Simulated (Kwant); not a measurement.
Kwant, Hückel tight-binding model, one pz orbital an atom, one spin, coherent transport at 0 K. Conductance is in e²/h.

Model system: π system O=Cc1ccccc1 between two chain leads. The π system is taken as planar. Atoms are numbered from 0 in the order of the SMILES. Site energies (eV, carbon 0): [-3.0, 0.0, 0.0, 0.0, 0.0, 0.0, 0.0, 0.0]. Bonds (i, j, β in eV): (0,1,-3) (1,2,-3) (2,3,-3) (3,4,-3) (4,5,-3) (5,6,-3) (6,7,-3) (7,2,-3). Leads: chains of hopping −4.5 eV, joined by −0.6 eV to atoms 1 and 3.

Site energies and bond integrals are typed Hückel values.

Sweep values stay those of the base run.

One input was changed, with this effect: transmission at E = 0 0.00071 → 0.00018.

### Question
Which change was it?
A. contacts moved from atoms [1, 3] to [4, 6]
B. contacts moved from atoms [1, 3] to [1, 4]
C. contacts moved from atoms [1, 3] to [3, 4]
D. contacts moved from atoms [1, 3] to [3, 6]
E. contacts moved from atoms [1, 3] to [3, 7]
F. contacts moved from atoms [1, 3] to [4, 5]

### Answer
E, contacts moved from atoms [1, 3] to [3, 7]
